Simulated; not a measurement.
Take V₂Ga₅ (space group P4/mbm, No. 127; a = 8.8539 Å, c = 2.6444 Å) as the base. Axes: x, y, z lie along a, b, c of the conventional cell.

Computed with Kohn–Sham DFT with the PBEsol functional, run with PAW and 420 eV plane waves, scalar-relativistic without spin-orbit coupling.

Strains are applied to the cell and any free atomic positions relax; under biaxial strain the out-of-plane vector relaxes too.

One change was made to it. Results:

The volume per atom grows by 0.086 Å³, from 14.81 Å³ to 14.89 Å³; the pressure (mean of the normal stresses, compression positive) goes from zero to -0.7 GPa; the band gap is still zero.

Task: Which change produced these results?
A) uniaxial strain ε_yy = −1.41 %
B) isotropic strain −1.31 %
C) biaxial strain +1.47 %, plane normal [001], relaxed out of plane
D) biaxial strain +0.38 %, plane normal [001], relaxed out of plane

Result: D, biaxial strain +0.38 %, plane normal [001], relaxed out of plane. For comparison, the pressure in the other runs: biaxial strain +1.47 %, plane normal [001], relaxed out of plane gives -2.5 GPa; uniaxial strain ε_yy = −1.41 % gives 1.8 GPa; isotropic strain −1.31 % gives 5.6 GPa.

Without a gap, meshes like the base's 5×5×14 leave anisotropic stresses uncertain by several tenths of a GPa, and small strain energies with them. Stability against distortions was not tested. Seeded moments were not kept for the base. The final runs are not spin-polarised.
